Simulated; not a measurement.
Seebeck coefficient (μV/K, mean over directions) of p-type FeS₂ (Pnnm) against carrier density, PBEsol, rigid bands run with an electronic-structure code. Computed gap 0.90 eV; densities at which minority carriers matter at this gap, or further valleys turn the trend, are left out. Conductivity mass 1.46 mₑ (harmonic mean over directions), N_v = 2.2e20 cm⁻³ at 300 K.

```json
[
 {"hole density": "1e18 cm⁻³", "300 K": "742", "500 K": "813"},
 {"hole density": "3e18 cm⁻³", "300 K": "648", "500 K": "719"},
 {"hole density": "1e19 cm⁻³", "300 K": "544", "500 K": "___"},
 {"hole density": "3e19 cm⁻³", "300 K": "451", "500 K": "___"},
 {"hole density": "1e20 cm⁻³", "300 K": "351", "500 K": "___"},
 {"hole density": "3e20 cm⁻³", "300 K": "265", "500 K": "325"},
 {"hole density": "1e21 cm⁻³", "300 K": "176", "500 K": "226"}
]
```

Problem. Fill in the missing entries.

Solution. 
- 1e19 cm⁻³, 500 K: 615
- 3e19 cm⁻³, 500 K: 520
- 1e20 cm⁻³, 500 K: 418

Rigid bands with a gap fixed in temperature, one relaxation time for all states, no polarons or phonon drag, and whether or not such doping can be reached. Spin-orbit coupling is left out; where it splits the top of the valence band, N_v and the p-type Seebeck coefficient come out somewhat high without it.

Formula and space group known from diffraction (Crystallography Open Database), not checked to be the room-temperature form: FeS2 (Pnnm). Treated as nonmagnetic, magnetic states not searched for: FeS2 (Pnnm).
